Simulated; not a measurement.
Consider BP in the zinc blende structure (space group F-43m, No. 216; a = 4.520 Å). Axes: x, y, z lie along the cube axes.

Calculations: PBEsol/PAW, spin-orbit coupling left out.

Strains are applied to the cell and any free atomic positions relax.

One change was made to it. Results:

```tsv
quantity	base	after
valence-band top at Γ (three highest levels, from the VBM)	0.00, 0.00, 0.00 eV	0.00, -0.15, -0.15 eV
energy relative to the base (free energy F)	0 meV/atom	+2.8 meV/atom
smallest direct gap	3.38 eV	3.25 eV
```

Q: Name the change that was made.
(A) uniaxial strain ε_zz = +2.00 %
(B) uniaxial strain ε_zz = +2.50 %
(C) uniaxial strain ε_zz = −1.50 %
(D) uniaxial strain ε_zz = −0.50 %
(E) uniaxial strain ε_zz = −1.00 %

A: C, uniaxial strain ε_zz = −1.50 %. For comparison, the valence-band top at Γ in the other runs: uniaxial strain ε_zz = +2.00 % gives 0.00, 0.00, -0.20 eV; uniaxial strain ε_zz = −1.00 % gives 0.00, -0.10, -0.10 eV; uniaxial strain ε_zz = −0.50 % gives 0.00, -0.05, -0.05 eV; uniaxial strain ε_zz = +2.50 % gives 0.00, 0.00, -0.25 eV.

No phonon test of stability was made.
